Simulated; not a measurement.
Subject: the formation energy of BeS (zinc blende, F-43m) from the elements. Reaction: S (Fddd) + Be (hcp) → BeS (zinc blende). A negative value means that the right-hand side lies lower. The value is per atom of the solid.

BeS (zinc blende, F-43m), 2 atoms in the cell, k-point mesh 12×12×12 on the run's own vectors.
```cif
data_Be4S4
_chemical_formula_sum 'Be4 S4'
_space_group_name_H-M_alt 'F-43m'
_space_group_IT_number 216
_space_group_name_Hall 'F -4 2 3'
_cell_length_a 4.81563
_cell_length_b 4.81563
_cell_length_c 4.81563
_cell_angle_alpha 90.000
_cell_angle_beta 90.000
_cell_angle_gamma 90.000
loop_
_atom_site_label
_atom_site_type_symbol
_atom_site_symmetry_multiplicity
_atom_site_Wyckoff_symbol
_atom_site_fract_x
_atom_site_fract_y
_atom_site_fract_z
_atom_site_occupancy
Be1 Be 4 a 0.00000 0.00000 0.00000 1
S1 S 4 d 0.75000 0.75000 0.75000 1
```
(The calculation used a cell of 2 atoms; values per cell refer to that cell.)

S (Fddd), 32 atoms in the cell, k-point mesh 4×4×4 on the run's own vectors. Conventional cell: a = 10.325 Å, b = 12.697 Å, c = 24.379 Å, α = 90.00°, β = 90.00°, γ = 90.00°.

Be (hcp, P6₃/mmc), 2 atoms in the cell, k-point mesh 30×30×16 on the run's own vectors. Conventional cell: a = 2.2155 Å, b = 2.2155 Å, c = 3.4960 Å, α = 90.00°, β = 90.00°, γ = 120.00°.

All numbers come from an electronic-structure code, plane waves with PAW, its PAW set soft_1, cutoff 500 eV. The structures are at rest with PBE+D3(BJ); other levels are single points on them, but for the rows marked own geometry. Neutral cells; Fermi-Dirac smearing of at most 0.10 eV in the solids, energies taken to zero width. The lattices are those relaxed with PBE+D3(BJ), so at other levels the solids can be strained, which adds to the spread. Larger cells are relaxed from a start prepared with the learned potential CHGNet, on a coarser mesh till forces fall under 0.03 eV/Å, which some starts already meet. A dispersion term (D3(BJ), or D4 for r2SCAN) was computed beside these levels and is taken off wherever the name lacks it. Space groups of crystals are read within 0.01 Å. Nuclei at rest; no vibrational terms. Cells are local rest points, mostly with their start's symmetry.

Task: Estimate the value that r2SCAN returns for this input.

Result: -1.23 eV/atom, for S (Fddd) + Be (hcp) → BeS (zinc blende).

Task: What do the other levels give, and how wide is the spread?

Result: 
```
Functional                value (eV/atom)  less r2SCAN
------------------------  ---------------  -----------
r2SCAN+D4                           -1.25        -0.02
r2SCAN+D4 (own geometry)            -1.25        -0.02
```

The levels shown span 0.02 eV/atom, from r2SCAN+D4 (-1.25) to r2SCAN (-1.23).
